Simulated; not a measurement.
OH on monolayer 1H MoS2, one in a 3x3 cell, energies for each (79.0 Å²). Energies are against H2O(g) − ½ H2(g), without zero-point or thermal terms; each row is named by its start.

Computed with PBE (plane waves to 420 eV, PAW).

Slab: 29 atoms; k 2x2x1, smearing 0.01 eV, dipole-corrected; 1 atoms held, the rest relaxed; each run with such symmetry as its start has; spin-polarised, no spin-orbit, no U, no dispersion correction.

A negative adsorption energy means that the adsorbate is more stable on the surface than in its reference. Heights count from the host atoms within 0.3 Å of the top one.

```tsv
starting site	E_ads (eV)	height (Å)	nearest host atom (Å)	bonded to	change of the vacuum step (eV)	lateral drift (Å)	moment (μB)
top S	2.48	1.77	S 1.87	S	-0.10	0.6	1.0
over Mo at depth 1.6 Å	2.48	1.77	S 1.87	S	-0.10	1.4	1.0
hollow S-S-S	2.48	1.76	S 1.86	S	-0.10	1.3	1.0
bridge S-S (span 3.2 Å)	2.48	1.76	S 1.86	S	-0.10	1.3	1.0
```
